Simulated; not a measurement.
Results of RPBE (PAW) for AlB2-type AlB2.

Settings: plane-wave cutoff 520 eV, 24×24×18 k mesh (along the axes of the cell as run), Fermi–Dirac smearing 0.05 eV, scalar-relativistic PAW data made under PBE.

Response to compression and expansion:

Shape and atoms are relaxed at each volume.

| V (Å³/atom) | P (GPa) | c (Å) | a (Å) |
|---|---|---|---|
| 8.402 | 7.61 | 3.254 | 2.991 |
| 8.578 | 3.61 | 3.285 | 3.007 |
| 8.753 | 0.00 | 3.316 | 3.024 |
| 8.928 | -3.27 | 3.347 | 3.040 |
| 9.103 | -6.23 | 3.378 | 3.055 |

Note: the bulk modulus comes from volumes at which shape and atoms were relaxed.
